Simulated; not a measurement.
Spinel CdAl2O4, treated with PBE-D4 (PAW).

Run with plane-wave cutoff 520 eV, 8×8×8 k mesh, Fermi–Dirac smearing 0.01 eV, scalar-relativistic PAW data made under PBE.

The direct gap at Γ against volume; x = 100 ln(V/10.603 Å³). One gap is withheld.

```csv
V (Å³/atom),x,gap (eV)
10.179,-4.08,?
10.391,-2.02,2.913
10.603,0.00,2.807
10.815,1.98,2.702
11.027,3.92,2.599
```

### Question
Fit a straight line to the rows shown, give the volume deformation potential and predict the withheld gap.

### Answer
Means of the 4 rows: x̄ = 0.970, ȳ = 2.7553 eV. Σ(x − x̄)(y − ȳ) = -1.0366 and Σ(x − x̄)² = 19.604, so the slope is -0.0529 eV per unit of x, and dE_g/d ln V = -5.3 eV. At x = -4.08: 2.7553 + (-0.0529) × (-4.08 − (0.970)) = 3.022 eV. The run gives 3.020 eV, 0.002 eV below the line.

Spin–orbit coupling is not included.

The program is a code for electronic structure.
